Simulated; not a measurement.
A 64-atom cell of Er on the Ca site in rock-salt CaO, charge +1, off equilibrium (a step of a relaxation). Level of theory: PBE, PAW (plane waves to 420 eV). 2×2×2 shifted k-points, spin-polarised from a moment of 3 μB. The relaxation began from host sites, with small random moves.

```
64
Lattice="9.662 0.000 0.000 0.000 9.662 0.000 0.000 0.000 9.662" Properties=species:S:1:pos:R:3 pbc="T T T"
Er     0.018    -0.038     0.043
Ca     0.040     2.459     2.407
Ca     2.424    -0.014     2.358
Ca     2.456     2.399    -0.041
O     -0.018     0.057     2.406
O     -0.046     2.392    -0.029
O      2.409    -0.055     0.023
O      2.421     2.413     2.423
Ca     0.002     0.005     4.838
Ca    -0.003     2.476     7.246
Ca     2.431     0.056     7.231
Ca     2.422     2.413     4.837
O     -0.007    -0.059     7.248
O      0.000     2.408     4.826
O      2.423     0.005     4.832
O      2.422     2.420     7.242
Ca     0.009     4.832     0.000
Ca    -0.047     7.274     2.442
Ca     2.411     4.829     2.409
Ca     2.425     7.264    -0.057
O     -0.008     4.827     2.416
O     -0.006     7.210    -0.047
O      2.420     4.834     0.007
O      2.407     7.248     2.417
Ca     0.001     4.840     4.835
Ca     0.012     7.188     7.247
Ca     2.408     4.830     7.251
Ca     2.410     7.254     4.832
O     -0.001     4.833     7.256
O      0.008     7.250     4.832
O      2.412     4.833     4.839
O      2.412     7.242     7.240
Ca     4.839    -0.001     0.004
Ca     4.838     2.411     2.420
Ca     7.296     0.013     2.447
Ca     7.194     2.404    -0.025
O      4.839     0.004     2.414
O      4.822     2.415    -0.002
O      7.256    -0.042     0.042
O      7.248     2.407     2.418
Ca     4.838    -0.003     4.836
Ca     4.824     2.413     7.251
Ca     7.202    -0.028     7.218
Ca     7.247     2.424     4.833
O      4.831     0.006     7.241
O      4.831     2.408     4.835
O      7.238     0.001     4.829
O      7.250     2.413     7.239
Ca     4.823     4.831    -0.004
Ca     4.835     7.251     2.423
Ca     7.250     4.823     2.413
Ca     7.300     7.220    -0.009
O      4.833     4.828     2.407
O      4.832     7.254    -0.005
O      7.242     4.827    -0.006
O      7.249     7.238     2.414
Ca     4.837     4.828     4.837
Ca     4.823     7.250     7.249
Ca     7.239     4.829     7.249
Ca     7.245     7.250     4.839
O      4.832     4.822     7.249
O      4.837     7.242     4.836
O      7.253     4.835     4.836
O      7.241     7.251     7.252
```

Task: Which atoms (counted from 1) feel the largest forces, and how much energy is released by the end of this relaxation?

Result: 
```json
[
 {"atom": "O22", "Fx": "0.14", "Fy": "1.26", "Fz": "0.39", "size (eV/Å)": "1.33"},
 {"atom": "O5", "Fx": "0.23", "Fy": "-0.42", "Fz": "-1.13", "size (eV/Å)": "1.23"},
 {"atom": "O13", "Fx": "0.13", "Fy": "0.31", "Fz": "1.14", "size (eV/Å)": "1.19"},
 {"atom": "O7", "Fx": "-1.06", "Fy": "0.42", "Fz": "-0.27", "size (eV/Å)": "1.17"},
 {"atom": "Ca3", "Fx": "0.53", "Fy": "0.05", "Fz": "1.04", "size (eV/Å)": "1.17"}
]
```
Relaxation lowers the energy by 0.69 eV.
